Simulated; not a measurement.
The reference is TiC in the rock salt structure (space group Fm-3m, No. 225; a = 4.293 Å; relaxed with 0.1 eV smearing). Axes: x, y, z lie along the cube axes.

Method: PBEsol/PAW, scalar-relativistic without spin-orbit coupling.

Before the change:

- Shortest interatomic distance: 2.147 Å

The change: compressive biaxial strain of 0.50 % in the plane normal to [001], as in epitaxy on a mismatched substrate; the out-of-plane cell vector and the atoms relax.

What does the calculation give for the energy relative to the base after the change?

The energy goes up by 1.0 meV/atom.

What happens to the in-plane stress?

The mean in-plane stress (compression positive) comes out as +3.2 GPa.

What happens to the out-of-plane strain?

The out-of-plane strain comes out as +0.23 %.

No phonon test of stability was made. All final runs are without spin polarisation.
